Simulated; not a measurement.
Cell and atoms of liquid or glassy (it is in mid-quench) silicon (Si64): The frame is taken from the quench, at a set temperature of 1377 K (mean kinetic temperature of the ramp that ends there 1541 K), run with the CHGNet potential and a short-range wall. The volume is set by the preparation, not predicted. It is a model cell: composition and starting density were chosen by hand, and all elements were melted together. Levels lie close to the Fermi energy in this frame, and no moments were tried. The stretch lasted under a few ps.

```
Si
1.0
   11.05527     0.00000     0.00000
    0.00000    11.05527     0.00000
    0.00000     0.00000    11.05527
Si
64
Cartesian
  7.89215   7.69545   6.85524
  2.23217   8.50991   8.87431
 10.88084   2.04842   9.65815
  5.84153   7.25008   6.95880
  3.73209   1.80430   5.62070
  2.79244   8.60299   4.33677
  5.19488  10.96630   0.48747
  8.50362   3.14223   0.19941
  2.38441   6.61764   2.82510
  4.28115   5.32238   6.70289
  7.68359   8.78423   0.23171
  6.69193   5.31945   1.72097
  2.49439   4.94310   9.24770
  8.42191   5.65003   4.73862
  6.01054   5.77020   8.59973
  4.55826   6.42292   4.53424
 10.10663  10.77587   1.22097
  4.94451  10.69785   6.36278
  7.46359   1.83774   6.12047
  7.47344   1.03154   3.88826
  1.81263   7.92101   6.20004
  8.85422   4.63364   2.66182
  4.32121   2.89428  10.64583
 10.10697   8.61412   5.01732
  9.52380   0.82382   7.38084
  5.81016  10.61643   4.21637
  4.01377   7.87640   1.02705
  5.30475   4.07201   3.28558
  7.26649   0.27398  10.55354
 10.61120   6.89702   9.08680
  0.99662   4.27602   1.07655
 11.02570  10.93176   6.01360
  4.16293   6.94503   9.48367
  1.05279  11.03178  10.71043
 10.48073   6.64258   3.29569
  7.00111   4.22550   6.28771
  0.87448   8.38661   2.27587
  7.99739   9.71089   9.07794
  7.22131   1.49684   1.68214
  1.76643   5.48136   6.92479
  0.50883   8.78888  10.90085
  4.39365   1.91964   1.64638
  0.58603  10.32866   3.57050
  6.27134   9.50462   2.19560
  1.28687   5.22975   4.68937
  7.70679   8.00022   4.51210
  2.18565  11.00257   5.45772
  2.92164   3.85455   3.31936
  2.02908   2.90329   9.56661
  7.35266   3.19876   3.70165
 10.54168   2.54397   1.84973
  6.14561   7.50709   2.59060
  5.15844   2.55782   7.37313
 10.35430   6.27919   6.37818
  4.19211   8.63732   7.53927
  6.20920   4.57529  10.68470
  4.18254   5.49869   1.31506
  8.01171   7.02148   9.71131
  7.66538  10.15833   6.83796
 10.14273  10.84987   9.41359
 10.78972   4.57667   9.72687
 10.34365   8.67606   7.44728
  7.30266   2.66058   9.45745
  2.23953   2.27741   1.05655
```

Method: PBE, scalar-relativistic without spin-orbit coupling (plane waves to 420 eV, PAW). Sampling: one k-point at (1/4, 1/4, 1/4); Fermi-Dirac width 0.1 eV; no spin polarisation. One k-point is coarse where levels lie close to the Fermi energy, as here: forces can move by some tenths of an eV/Å on a denser mesh.

Question: What static pressure (without the ions' kinetic part) does the frame have on this sampling and cutoff?

Answer: -1.15 GPa

Question: Predict the force on each atom.

Answer: 
```tsv
atom	Fx	Fy	Fz
Si1	3.35	1.12	0.28
Si2	0.12	-0.27	-0.07
Si3	-0.62	0.98	0.06
Si4	-2.52	-0.44	-1.82
Si5	-0.01	-0.36	-0.52
Si6	0.99	1.04	-1.01
Si7	-0.40	-0.06	0.70
Si8	1.40	0.10	1.63
Si9	0.32	-0.48	-0.11
Si10	0.29	-0.96	-0.15
Si11	0.43	0.09	0.40
Si12	0.79	0.84	0.78
Si13	0.13	3.06	-0.71
Si14	-0.03	0.31	1.24
Si15	0.83	-1.50	1.46
Si16	0.30	0.26	-0.69
Si17	0.18	0.19	0.29
Si18	-0.04	0.29	0.67
Si19	0.33	0.48	1.09
Si20	1.11	-2.08	0.71
Si21	-0.65	-1.04	2.56
Si22	0.91	-0.38	-0.94
Si23	0.33	0.58	-1.19
Si24	0.34	0.26	-0.80
Si25	-1.51	1.08	0.00
Si26	-0.41	-0.62	0.07
Si27	-0.41	-0.06	-0.57
Si28	-1.41	0.40	-0.12
Si29	0.29	1.08	-0.18
Si30	-0.60	-0.03	0.64
Si31	-0.26	0.99	-0.73
Si32	0.03	-1.29	-0.68
Si33	-1.42	0.09	1.30
Si34	0.46	0.82	0.64
Si35	0.47	-0.38	0.59
Si36	-0.10	0.07	-0.17
Si37	-0.09	-0.27	-0.66
Si38	0.59	-0.70	0.47
Si39	-0.04	0.03	-1.47
Si40	-0.01	0.77	0.19
Si41	-0.14	-0.85	0.14
Si42	1.61	-0.47	1.42
Si43	-0.50	0.40	0.04
Si44	-0.12	4.30	-1.54
Si45	-0.22	0.10	-1.09
Si46	0.32	0.11	-0.34
Si47	0.89	-0.37	-0.37
Si48	-0.20	-0.17	-0.14
Si49	0.24	-2.40	0.65
Si50	0.07	1.26	1.05
Si51	-0.96	-0.10	-0.38
Si52	-0.71	-4.98	1.08
Si53	0.36	0.19	0.07
Si54	-0.11	-0.05	-0.03
Si55	-1.36	1.63	-0.36
Si56	-0.40	-0.87	-1.02
Si57	-0.69	-0.49	-0.21
Si58	0.49	0.34	-0.51
Si59	-0.37	0.26	-0.85
Si60	-0.52	-1.06	0.04
Si61	0.83	-0.05	0.79
Si62	0.37	0.63	-0.22
Si63	-1.05	-0.94	-1.30
Si64	-1.28	-0.48	-0.11
```
(forces in eV/Å)
